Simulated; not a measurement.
# (BaZrO3)4/(BaSnO3)1 cubic perovskite (001) superlattice on BaZrO3 (untilted and non-polar, as the cell's symmetry holds it, where a distortion can lie lower)

A (001) superlattice of 4 unit cells of BaZrO3 and 1 of BaSnO3 (both in the cubic perovskite type), in-plane lattice that of BaZrO3; the cell holds Ba5O15Zr4Sn1 (untilted and non-polar, as the cell's symmetry holds it, where a distortion can lie lower).

Calculation: PBE (plane waves to 420 eV, PAW). Spin–orbit coupling is left out. Its k-point mesh 7×7×2, Fermi–Dirac width 0.01 eV.

```
Item                                                                  Value
------------------------------------------------------------------  -------
period                                                              21.02 Å
in-plane lattice vector                                             4.227 Å
PBE gap of the superlattice over the mesh and listed points off it  2.56 eV
```

```yaml
crystal:
  lattice:
    - [4.22725, 0.00000, 0.00000]
    - [0.00000, 4.22725, 0.00000]
    - [0.00000, 0.00000, 21.02166]
  atoms:
    - { symbol: Ba, position: [0.00000, 0.00000, 0.99966] }
    - { symbol: O, position: [0.50000, 0.50000, 0.00026] }
    - { symbol: Zr, position: [0.50000, 0.50000, 0.10078] }
    - { symbol: O, position: [0.50000, 0.00000, 0.10111] }
    - { symbol: O, position: [0.00000, 0.50000, 0.10111] }
    - { symbol: Ba, position: [0.00000, 0.00000, 0.20071] }
    - { symbol: O, position: [0.50000, 0.50000, 0.20081] }
    - { symbol: Zr, position: [0.50000, 0.50000, 0.30145] }
    - { symbol: O, position: [0.50000, 0.00000, 0.30146] }
    - { symbol: O, position: [0.00000, 0.50000, 0.30146] }
    - { symbol: Ba, position: [0.00000, 0.00000, 0.40193] }
    - { symbol: O, position: [0.50000, 0.50000, 0.40193] }
    - { symbol: Zr, position: [0.50000, 0.50000, 0.50241] }
    - { symbol: O, position: [0.50000, 0.00000, 0.50240] }
    - { symbol: O, position: [0.00000, 0.50000, 0.50240] }
    - { symbol: Ba, position: [0.00000, 0.00000, 0.60315] }
    - { symbol: O, position: [0.50000, 0.50000, 0.60305] }
    - { symbol: Zr, position: [0.50000, 0.50000, 0.70308] }
    - { symbol: O, position: [0.50000, 0.00000, 0.70274] }
    - { symbol: O, position: [0.00000, 0.50000, 0.70274] }
    - { symbol: Ba, position: [0.00000, 0.00000, 0.80420] }
    - { symbol: O, position: [0.50000, 0.50000, 0.80360] }
    - { symbol: Sn, position: [0.50000, 0.50000, 0.90193] }
    - { symbol: O, position: [0.50000, 0.00000, 0.90193] }
    - { symbol: O, position: [0.00000, 0.50000, 0.90193] }
```
